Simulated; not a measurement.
This concerns the energy of the free BP(0001) layer (cell A) over BP (P6₃/mmc). Reaction: BP (P6₃/mmc) → cell A. A negative value means that the right-hand side lies lower. The value is per atom of the right-hand side.

Cell A: a layer of BP (P6₃/mmc), 2 atoms, hexagonal cell of 3.20 Å (8.9 Å²), symmetry P-6m2, 0.0 Å thick under 16 Å of vacuum, in-plane vectors held at the crystal's; planes from bottom to top: BP, all atoms in one plane; all atoms within 0.5 Å of the crystal's sites, so no reconstruction; the host is a structure built by hand that this text hasn't matched to a measured one; spin state with PBE: run without spin, k-point mesh 11×11×1.
```xyz
2
Lattice="3.2000 0.0000 0.0000 -1.6000 2.7713 0.0000 0.0000 0.0000 16.0000" Properties=species:S:1:pos:R:3 pbc="T T T"
B      0.0000     1.8475     8.0000
P      1.6000     0.9238     8.0000
```

Reference: BP (P6₃/mmc), 4 atoms in the cell, a perfect crystal on lattice vectors that match the other cells'; this is a structure built by hand that this text hasn't matched to a measured one, k-point mesh 11×11×4 on the run's own vectors.

Plane-wave PAW calculations with the program, its default PAW set, cutoff 420 eV, 500 eV for r2SCAN. The structures are at rest with PBE+D3(BJ), within the held lattices; other levels are single points on them. HSE06 runs on coarser k-point meshes, mended by the PBE difference between the two meshes. Neutral cells; Fermi-Dirac smearing of at most 0.05 eV in the solids, energies taken to zero width. The lattices are those relaxed with PBE+D3(BJ), so at other levels the solids can be strained, which adds to the spread. A dispersion term (D3(BJ), or D4 for r2SCAN) was computed beside these levels and is taken off wherever the name lacks it. No zero-point or thermal terms.

Task: Give the value at the level PBE.

Result: -22 meV/atom, for BP (P6₃/mmc) → cell A.

Task: What do the other levels give, and how wide is the spread?

Result: 
```
Level      value (meV/atom)  less PBE
---------  ----------------  --------
r2SCAN                    7        29
r2SCAN+D4                57        79
HSE06                   -19         3
```

The levels span 79 meV/atom, from PBE (-22) to r2SCAN+D4 (57). They disagree on the sign.
